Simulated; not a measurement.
A set of related cells and their spacing of layers.

Cell A: C (graphite, P6₃/mmc), 4 atoms in the cell, k-point mesh 18×18×6 on the run's own vectors.
```xyz
4
Lattice="2.4649 0.0000 0.0000 -1.2325 2.1347 0.0000 0.0000 0.0000 6.7280" Properties=species:S:1:pos:R:3 pbc="T T T"
C      0.0000     1.4231     5.0460
C      0.0000     0.0000     5.0460
C      0.0000     0.0000     1.6820
C      1.2325     0.7116     1.6820
```

Cell B: HC6 (P31m), 7 atoms in the cell; this is a structure built by hand that this text hasn't matched to a measured one, k-point mesh 8×12×12 on the run's own vectors. It has one layer per cell, so its layers lie directly above one another (AA), unlike the AB stacking of cell A. It holds an odd number of electrons and may be magnetic; no starting moments were set.
```yaml
crystal:
  lattice:
    - [0.00000, 0.00000, 3.53707]
    - [4.29882, 0.00000, 0.00000]
    - [-2.14941, 3.72289, 0.00000]
  atoms:
    - { symbol: C, position: [0.03125, 0.66019, 0.00000] }
    - { symbol: C, position: [0.94406, 0.00000, 0.00000] }
    - { symbol: C, position: [0.03125, 0.00000, 0.66019] }
    - { symbol: C, position: [0.03892, 0.33333, 0.66667] }
    - { symbol: C, position: [0.03125, 0.33981, 0.33981] }
    - { symbol: C, position: [0.03892, 0.66667, 0.33333] }
    - { symbol: H, position: [0.62106, 0.00000, 0.00000] }
```

Plane-wave PAW calculations with the program, its default PAW set. Each column's cells are at rest at that level. No structure search was made; lower ones may exist. The meshes named are those of the closing points. For stacks the gap between the facing planes of neighbouring layers, for slabs the distance of the two top planes (atoms within 0.45 Å in height make one plane), for layered crystals the repeat.

Values (Å):

| cell | PBE+D3(BJ) | r2SCAN+D4 (own geometry) |
|---|---|---|
| A | 3.36 (repeat) | 3.38 (repeat) |
| B | 3.54 (repeat) | 3.56 (repeat) |

With both PBE+D3(BJ) and r2SCAN+D4 (own geometry) the value of B exceeds that of A by about 0.2 Å.
